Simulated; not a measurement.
## YN: response to strain

The reference is YN in the rock salt structure (space group Fm-3m, No. 225; a = 4.856 Å). Axes: x, y, z lie along the cube axes.

Strains are applied to the cell and any free atomic positions relax.

Level of theory: PBEsol/PAW, no SOC.

Notes on the quantities. pressure: mean of the normal stresses, compression positive; energy relative to the base: free energy F.

| case | band gap | pressure | energy relative to the base |
|---|---|---|---|
| base | 0.08 eV | 0.0 GPa | 0 meV/atom |
| uniaxial strain ε_zz = −3.00 % | zero | 5.9 GPa | +16 meV/atom |
| uniaxial strain ε_zz = −2.00 % | zero | 3.8 GPa | +6.7 meV/atom |
| uniaxial strain ε_zz = −1.50 % | zero | 2.8 GPa | +3.7 meV/atom |
| uniaxial strain ε_zz = −1.00 % | zero | [?] | [?] |
| uniaxial strain ε_zz = −0.50 % | zero | 0.9 GPa | +0.4 meV/atom |
| uniaxial strain ε_zz = +0.50 % | 0.07 eV | -0.84 GPa | +0.4 meV/atom |
| uniaxial strain ε_zz = +1.00 % | 0.07 eV | -1.63 GPa | +1.5 meV/atom |
| uniaxial strain ε_zz = +2.00 % | 0.07 eV | -3.11 GPa | +5.7 meV/atom |
| uniaxial strain ε_zz = +2.50 % | 0.07 eV | -3.80 GPa | +8.8 meV/atom |

Task: Complete the table.

Result: 
- uniaxial strain ε_zz = −1.00 %, pressure: 1.8 GPa
- uniaxial strain ε_zz = −1.00 %, energy relative to the base: +1.6 meV/atom

The mesh was chosen for an insulator and is coarse for the gapless case. No phonon test of stability was made. The final runs are not spin-polarised. Gaps under 0.05 eV, about the width of the smearing, are given as zero. The zero or small gap of YN can change with the level of theory.
